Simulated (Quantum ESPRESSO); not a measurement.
Input and output of a self-consistent single point for SrP2Ru2 (I4/mmm, 5 atoms in the cell) (Quantum ESPRESSO)

Method of the run: PBEsol, GBRV 1.5 ultrasoft (PBESOL) pseudopotentials (plane waves; Quantum ESPRESSO).

The input file:

```fortran
&control
    calculation = 'scf'
    prefix = 'run'
    outdir = './tmp/'
    pseudo_dir = './'
    verbosity = 'high'
    tprnfor = .true.
    tstress = .true.
/
&system
    ibrav = 0
    nat = 5
    ntyp = 3
    ecutwfc = 40
    ecutrho = 320
    occupations = 'smearing'
    smearing = 'gauss'
    degauss = 0.0073499
/
&electrons
    conv_thr = 1.0d-10
    mixing_beta = 0.7
/
ATOMIC_SPECIES
Sr    87.6200  sr_pbesol_v1.uspp.F.UPF
P     30.9738  p_pbesol_v1.5.uspp.F.UPF
Ru   101.0700  ru_pbesol_v1.2.uspp.F.UPF
ATOMIC_POSITIONS angstrom
Sr    0.0000000000    0.0000000000    0.0000000000
P     0.0000000000    0.0000000000    7.4086032504
P     0.0000000000    0.0000000000    3.9759367496
Ru    2.0152900000    0.0000000000    2.8461350000
Ru    0.0000000000    2.0152900000    2.8461350000
K_POINTS automatic
7 7 7  0 0 0
CELL_PARAMETERS angstrom
  -2.0152900000     2.0152900000     5.6922700000
   2.0152900000    -2.0152900000     5.6922700000
   2.0152900000     2.0152900000    -5.6922700000
```

The program printed (abridged):

```
     Message from routine setup:
     using ibrav=0 with symmetry is DISCOURAGED, use correct ibrav instead
     G-vector sticks info
     --------------------
     sticks:   dense  smooth     PW     G-vecs:    dense   smooth      PW
     Sum        2955    1475    461                60297    21343    3729

     bravais-lattice index     =            0
     lattice parameter (alat)  =      12.0298  a.u.
     unit-cell volume          =     624.0468 (a.u.)^3
     number of atoms/cell      =            5
     number of atomic types    =            3
     number of electrons       =        52.00
     number of Kohn-Sham states=           31
     kinetic-energy cutoff     =      40.0000  Ry
     charge density cutoff     =     320.0000  Ry
     scf convergence threshold =      1.0E-10
     mixing beta               =       0.7000
     number of iterations used =            8  plain     mixing
     Exchange-correlation= SLA  PW   PSX  PSC
                           (   1   4  10   8   0   0   0)

     crystal axes: (cart. coord. in units of alat)
               a(1) = (  -0.316576   0.316576   0.894181 )
               a(2) = (   0.316576  -0.316576   0.894181 )
               a(3) = (   0.316576   0.316576  -0.894181 )

     reciprocal axes: (cart. coord. in units 2 pi/alat)
               b(1) = (  0.000000  1.579401  0.559171 )
               b(2) = (  1.579401  0.000000  0.559171 )
               b(3) = (  1.579401  1.579401  0.000000 )

     ./sr_pbesol_v1.uspp.F.UPF
     Pseudo is Ultrasoft + core correction, Zval = 10.0
     Using radial grid of  883 points,  6 beta functions with:
     Q(r) pseudized with  6 coefficients,  rinner =    1.400   1.400   1.400
                                                       1.400   1.400

     ./p_pbesol_v1.5.uspp.F.UPF
     Pseudo is Ultrasoft + core correction, Zval =  5.0
     Using radial grid of  903 points,  6 beta functions with:
   [... lines left out ...]
         5        Ru     tau(   5) = (   0.0000000   0.3165757   0.4470905  )

   Crystallographic axes

     site n.     atom                  positions (cryst. coord.)
         1        Sr     tau(   1) = (  0.0000000  0.0000000  0.0000000  )
         2        P      tau(   2) = (  0.6507600  0.6507600  0.0000000  )
         3        P      tau(   3) = (  0.3492400  0.3492400  0.0000000  )
         4        Ru     tau(   4) = (  0.2500000  0.7500000  0.5000000  )
         5        Ru     tau(   5) = (  0.7500000  0.2500000  0.5000000  )

     number of k points=    40  Gaussian smearing, width (Ry)=  0.0073
                       cart. coord. in units 2pi/alat
        k(    1) = (   0.0000000   0.0000000   0.0000000), wk =   0.0058309
        k(    2) = (   0.2256288   0.2256288   0.0000000), wk =   0.0233236
        k(    3) = (   0.4512575   0.4512575   0.0000000), wk =   0.0233236
   [... 37 lines left out ...]

     Dense  grid:    60297 G-vectors     FFT dimensions: (  72,  72,  72)

     Smooth grid:    21343 G-vectors     FFT dimensions: (  50,  50,  50)

     Initial potential from superposition of free atoms

     starting charge      49.9689, renormalised to      52.0000

     negative rho (up, down):  2.100E-01 0.000E+00
     Self-consistent Calculation

     iteration #  1     ecut=    40.00 Ry     beta= 0.70
     Davidson diagonalization with overlap

---- Real-time Memory Report at c_bands before calling an iterative solver
           249 MiB given to the printing process from OS
           110 MiB allocation reported by mallinfo(arena+hblkhd)
------------------
     ethr =  1.00E-02,  avg # of iterations =  2.1

     negative rho (up, down):  2.068E-01 0.000E+00

     total energy              =    -489.11542963 Ry
     estimated scf accuracy    <       1.67930220 Ry

     iteration #  2     ecut=    40.00 Ry     beta= 0.70
     Davidson diagonalization with overlap

---- Real-time Memory Report at c_bands before calling an iterative solver
           316 MiB given to the printing process from OS
           134 MiB allocation reported by mallinfo(arena+hblkhd)
------------------
     ethr =  3.23E-03,  avg # of iterations =  3.0

     negative rho (up, down):  2.060E-01 0.000E+00

     total energy              =    -488.76434211 Ry
   [... lines left out ...]
     estimated scf accuracy    <       0.86780243 Ry

   [... 7 blocks of this kind left out ...]

     iteration # 11     ecut=    40.00 Ry     beta= 0.70
     Davidson diagonalization with overlap

---- Real-time Memory Report at c_bands before calling an iterative solver
           322 MiB given to the printing process from OS
           139 MiB allocation reported by mallinfo(arena+hblkhd)
------------------
     ethr =  1.56E-12,  avg # of iterations =  6.0

     negative rho (up, down):  2.095E-01 0.000E+00

     total energy              =    -489.86012211 Ry
     estimated scf accuracy    <          1.4E-09 Ry

     iteration # 12     ecut=    40.00 Ry     beta= 0.70
     Davidson diagonalization with overlap

---- Real-time Memory Report at c_bands before calling an iterative solver
           322 MiB given to the printing process from OS
           139 MiB allocation reported by mallinfo(arena+hblkhd)
------------------
     ethr =  1.56E-12,  avg # of iterations =  3.0

     negative rho (up, down):  2.095E-01 0.000E+00
     End of self-consistent calculation

          k = 0.0000 0.0000 0.0000 (  2693 PWs)   bands (ev):

   -59.1615 -59.1012 -29.4611 -29.4611 -29.1578 -29.1578 -29.1011 -29.0232
   -22.0140  -4.0662  -4.0296  -4.0296   0.9740   2.3863   7.2318   8.2181
     8.2181   8.5203   8.7904   9.9683   9.9683  12.0528  12.4930  12.8703
    13.2464  13.2464  14.3447  14.6433  15.6073  16.5716  16.5716

     occupation numbers
     1.0000   1.0000   1.0000   1.0000   1.0000   1.0000   1.0000   1.0000
     1.0000   1.0000   1.0000   1.0000   1.0000   1.0000   1.0000   1.0000
     1.0000   1.0000   1.0000   1.0000   1.0000   1.0000   1.0000   1.0000
     0.9307   0.9307   0.0000   0.0000   0.0000   0.0000   0.0000

          k = 0.2256 0.2256 0.0000 (  2649 PWs)   bands (ev):

   -59.1557 -59.1068 -29.4705 -29.3988 -29.2255 -29.1516 -29.0934 -29.0302
   -22.0096  -4.0815  -4.0651  -4.0523   1.2816   2.4635   7.4644   7.9441
     8.4527   8.5769   9.1777   9.3928  10.1090  11.8372  12.3723  12.4757
    12.6483  12.7222  14.1814  14.8059  15.2266  16.4425  17.1781

     occupation numbers
     1.0000   1.0000   1.0000   1.0000   1.0000   1.0000   1.0000   1.0000
     1.0000   1.0000   1.0000   1.0000   1.0000   1.0000   1.0000   1.0000
     1.0000   1.0000   1.0000   1.0000   1.0000   1.0000   1.0000   1.0000
     1.0000   1.0000   0.0000   0.0000   0.0000   0.0000   0.0000

   [... 38 blocks of this kind left out ...]

     the Fermi energy is    13.3511 ev

!    total energy              =    -489.86012211 Ry
     estimated scf accuracy    <          5.2E-11 Ry
     smearing contrib. (-TS)   =      -0.00061910 Ry
     internal energy E=F+TS    =    -489.85950301 Ry

     The total energy is F=E-TS. E is the sum of the following terms:
     one-electron contribution =    -239.14368198 Ry
     hartree contribution      =     143.05373328 Ry
     xc contribution           =     -81.85427424 Ry
     ewald contribution        =    -311.91528007 Ry

     convergence has been achieved in  12 iterations

     negative rho (up, down):  2.095E-01 0.000E+00

     Forces acting on atoms (cartesian axes, Ry/au):

     atom    1 type  1   force =     0.00000000    0.00000000    0.00000000
     atom    2 type  2   force =     0.00000000    0.00000000   -0.00290132
     atom    3 type  2   force =     0.00000000    0.00000000    0.00290132
     atom    4 type  3   force =    -0.00000000    0.00000000    0.00000000
     atom    5 type  3   force =    -0.00000000    0.00000000   -0.00000000

     Total force =     0.004103     Total SCF correction =     0.000010

     negative rho (up, down):  2.095E-01 0.000E+00
          total   stress  (Ry/bohr**3)                   (kbar)     P=      -26.71
  -0.00017671   0.00000000   0.00000000          -25.99        0.00        0.00
   0.00000000  -0.00017671  -0.00000000            0.00      -25.99       -0.00
   0.00000000  -0.00000000  -0.00019134            0.00       -0.00      -28.15

   JOB DONE.
```

The run converged in 12 iterations.

The starting cell comes from a database of computed structures (which also holds hypothetical and non-ambient phases and stackings), without a prior relaxation at this level. Spin polarisation is off.

Cost on one core of a shared machine: roughly 2 min.
